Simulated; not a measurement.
Electronic density of states of amorphous Si₂₄O₄₈Mg, density 2.23 g/cm³, on a 2×2×2 Γ-centred mesh with a Gaussian width of 0.1 eV; energies count from the Fermi level, whose place inside the gap is arbitrary. Cell and mesh are small, so fine structure isn't converged. Method: PBE, scalar-relativistic without spin-orbit coupling (plane waves to 420 eV, PAW). Sampling: a 2×2×2 Γ-centred mesh; Fermi-Dirac width 0.02 eV; no spin polarisation. The usual formal charges leave 2 electrons over, so the level spacing at the Fermi energy parts defect or band states and needn't be the band gap. At PBE the levels at the filled edge of the gap are localised (band-tail or defect states), and the nearest spread-out levels lie 4.9 eV apart at the zone centre.

The cell was made by melting and quenching with the CHGNet potential and then relaxed with DFT. O atoms were pushed apart under 1.9 Å during the dynamics, to hinder bonds among them. The hot cell started wider than the set density and was brought back towards it in steps. It is the lowest in DFT energy of 2 quenches. It is a model cell: composition and starting density were chosen by hand, and all elements were melted together. No dispersion term was used. Its density started from a set value of 2.22 and ended at 2.23 g/cm³. The quench (nominally 320 K/ps over its main leg) was far faster than any real one, so the model tends to hold more defects than a real film. A cell of this size samples the disorder only roughly. The volume was free in the relaxation, at fixed shape. Stress components on the final sampling reach 1.7 GPa.

```csv
E - EF (eV),states/(eV atom)
-12.00,0.13
-11.90,0.18
-11.80,0.16
-11.70,0.17
-11.60,0.18
-11.50,0.15
-11.40,0.14
-11.30,0.18
-11.20,0.23
-11.10,0.24
-11.00,0.24
-10.90,0.22
-10.80,0.19
-10.70,0.19
-10.60,0.14
-10.50,0.13
-10.40,0.19
-10.30,0.19
-10.20,0.17
-10.10,0.18
-10.00,0.20
-9.90,0.19
-9.80,0.18
-9.70,0.21
-9.60,0.17
-9.50,0.15
-9.40,0.23
-9.30,0.23
-9.20,0.23
-9.10,0.25
-9.00,0.24
-8.90,0.29
-8.80,0.40
-8.70,0.48
-8.60,0.52
-8.50,0.55
-8.40,0.55
-8.30,0.54
-8.20,0.58
-8.10,0.59
-8.00,0.49
-7.90,0.38
-7.80,0.39
-7.70,0.30
-7.60,0.19
-7.50,0.29
-7.40,0.31
-7.30,0.12
-7.20,0.18
-7.10,0.37
-7.00,0.29
-6.90,0.25
-6.80,0.25
-6.70,0.26
-6.60,0.23
-6.50,0.18
-6.40,0.34
-6.30,0.44
-6.20,0.48
-6.10,0.53
-6.00,0.56
-5.90,0.61
-5.80,0.66
-5.70,0.70
-5.60,0.76
-5.50,0.80
-5.40,0.75
-5.30,0.79
-5.20,0.81
-5.10,0.82
-5.00,0.86
-4.90,0.82
-4.80,0.78
-4.70,0.82
-4.60,0.85
-4.50,0.82
-4.40,0.81
-4.30,0.88
-4.20,0.98
-4.10,0.96
-4.00,0.87
-3.90,0.73
-3.80,0.74
-3.70,0.84
-3.60,0.76
-3.50,0.58
-3.40,0.43
-3.30,0.36
-3.20,0.20
-3.10,0.04
-3.00,0.00
-2.90,0.03
-2.80,0.15
-2.70,0.23
-2.60,0.15
-2.50,0.21
-2.40,0.26
-2.30,0.11
-2.20,0.14
-2.10,0.08
-2.00,0.01
-1.90,0.00
-1.80,0.00
-1.70,0.00
-1.60,0.00
-1.50,0.00
-1.40,0.00
-1.30,0.00
-1.20,0.00
-1.10,0.00
-1.00,0.00
-0.90,0.00
-0.80,0.00
-0.70,0.00
-0.60,0.00
-0.50,0.00
-0.40,0.00
-0.30,0.00
-0.20,0.00
-0.10,0.00
0.00,0.00
0.10,0.00
0.20,0.00
0.30,0.00
0.40,0.00
0.50,0.00
0.60,0.00
0.70,0.00
0.80,0.00
0.90,0.00
1.00,0.00
1.10,0.00
1.20,0.00
1.30,0.00
1.40,0.00
1.50,0.00
1.60,0.00
1.70,0.00
1.80,0.00
1.90,0.00
2.00,0.00
2.10,0.02
2.20,0.01
2.30,0.00
2.40,0.02
2.50,0.05
2.60,0.04
2.70,0.08
2.80,0.12
2.90,0.12
3.00,0.13
3.10,0.12
3.20,0.09
3.30,0.07
3.40,0.06
3.50,0.10
3.60,0.13
3.70,0.16
3.80,0.18
3.90,0.15
4.00,0.17
4.10,0.15
4.20,0.15
4.30,0.15
4.40,0.15
4.50,0.17
4.60,0.19
4.70,0.18
4.80,0.22
4.90,0.30
5.00,0.31
5.10,0.33
5.20,0.33
5.30,0.35
5.40,0.45
5.50,0.55
5.60,0.56
5.70,0.49
5.80,0.47
5.90,0.49
```

The level spacing at the Fermi energy on this mesh is 4.31 eV; the broadening fills part of it in the curve.
